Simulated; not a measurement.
Consider the following.

```
CELL_PARAMETERS angstrom
      0.00905     3.12135     3.12135
      3.12135     0.00905     3.12135
      3.13040     3.13040     0.00000
ATOMIC_POSITIONS crystal
  K  0.00000 0.00000 0.00000
  Cl 0.50000 0.50000 0.50000
```

No spin polarisation.

Level of theory: PBEsol (plane waves to 420 eV, PAW, without spin-orbit coupling). k-mesh 9×9×9 (Γ-centred); smearing 0.05 eV (Fermi–Dirac).

Predict the stress and gap character.

The stress (xx, yy, zz, yz, xz, xy; compression positive) is (0.01, 0.01, 0.01, 0.00, 0.00, -0.04) GPa and the gap character comes out as direct at Γ.

The cells carry an imposed strain or load. No phonon test of stability was made. The cell was made from KCl in the rock salt structure (space group Fm-3m, No. 225) by this change: tensor shear ε_xy = +0.29 %.

The program is an electronic-structure code.
